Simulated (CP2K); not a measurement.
# Short convergence ladders for CdSe (P3m1, 4 atoms in the cell)

```
CdSe
1.0
    4.28710     0.00000     0.00000
   -2.14355     3.71274     0.00000
    0.00000     0.00000     6.98897
Cd Se
2 2
Direct
  0.66667   0.33333   0.50715
  0.33333   0.66667   0.00000
  0.66667   0.33333   0.87600
  0.33333   0.66667   0.37600
```

Base method: CP2K with PBEsol, GPW, DZVP-MOLOPT-SR-GTH basis, GTH-PBE potentials (GTH_POTENTIALS).

Base settings: CUTOFF = 500 Ry; REL_CUTOFF = 40 Ry; SMEAR/METHOD = FERMI_DIRAC; ELECTRONIC_TEMPERATURE = 580.23 K; KPOINTS/SCHEME = MONKHORST-PACK 3 3 2; GAMMA_CENTERED = T; XC_FUNCTIONAL = PBE:PBESOL; Cd/BASIS_SET = DZVP-MOLOPT-SR-GTH-q12; Cd/POTENTIAL = GTH-PBE-q12; Se/BASIS_SET = DZVP-MOLOPT-SR-GTH-q6.

**Shifted k-point meshes**

In this ladder: GAMMA_CENTERED = default.

Only quantities that move along the ladder and can be compared are tabulated.

```tsv
KPOINTS/SCHEME	free energy less the last step's (meV/atom)	pressure (GPa)	largest difference of a force vector from the last step's (eV/Å)
MACDONALD 2 2 1 0 0 0.5	-29.26	1.74	0.228
MACDONALD 3 3 2 0.1666666667 0.1666666667 0	-15.64	1.98	0.051
MONKHORST-PACK 4 4 2	-3.30	2.10	0.016
MACDONALD 5 5 3 0.1 0.1 0.1666666667	-1.68	2.10	0.004
MONKHORST-PACK 6 6 4	-0.44	2.12	0.001
MONKHORST-PACK 8 8 4	-0.13	2.12	0.000
MONKHORST-PACK 10 10 6	-0.03	2.12	0.000
MACDONALD 13 13 7 0.03846153846 0.03846153846 0.07142857143	-0.01	2.12	0.000
MACDONALD 17 17 9 0.02941176471 0.02941176471 0.05555555556	0.00	2.12	0.000
```

Coarsest KPOINTS/SCHEME that holds the pressure within 0.1 GPa of the last step, with all finer ones: MONKHORST-PACK 4 4 2; the step before is off by 0.14 GPa.

Coarsest KPOINTS/SCHEME that holds the free energy within 2 meV/atom of the last step, with all finer ones: MACDONALD 5 5 3 0.1 0.1 0.1666666667; the step before is off by 3.3 meV/atom.

Coarsest KPOINTS/SCHEME that holds the forces within 0.005 eV/Å of the last step, with all finer ones: MACDONALD 5 5 3 0.1 0.1 0.1666666667; the step before is off by 0.016 eV/Å.

**The width of Fermi-Dirac smearing**

The mesh stays at the base's, so the ladder's end is converged at best in this setting alone.

Only quantities that move along the ladder and can be compared are tabulated; the gap is left out on so coarse a mesh.

```csv
ELECTRONIC_TEMPERATURE,free energy less the last step's (meV/atom),pressure (GPa),largest difference of a force vector from the last step's (eV/Å)
5802.26 K,-45.12,3.19,0.024
2320.9 K,-5.22,2.72,0.016
1160.45 K,-0.72,2.60,0.005
232.09 K,0.00,2.56,0.000
```

Widest ELECTRONIC_TEMPERATURE that holds the free energy within 2 meV/atom of the last step, with all finer ones: 1160.45 K; the step before is off by 5.2 meV/atom.

Widest ELECTRONIC_TEMPERATURE that holds the pressure within 0.5 GPa of the last step, with all finer ones: 2320.9 K; the step before is off by 0.63 GPa.

Widest ELECTRONIC_TEMPERATURE that holds the forces within 0.02 eV/Å of the last step, with all finer ones: 2320.9 K; the step before is off by 0.024 eV/Å.

On the base run: the starting cell has typed, rounded lattice constants, without a prior relaxation at this level. Its lattice was rescaled by up to half a per cent. One atom was moved a little off its site on purpose. Values carry the incompleteness of an atom-centred basis. The potentials were made for another functional than the one used.

Left out of this page: 1 run of the series failed or unconverged.
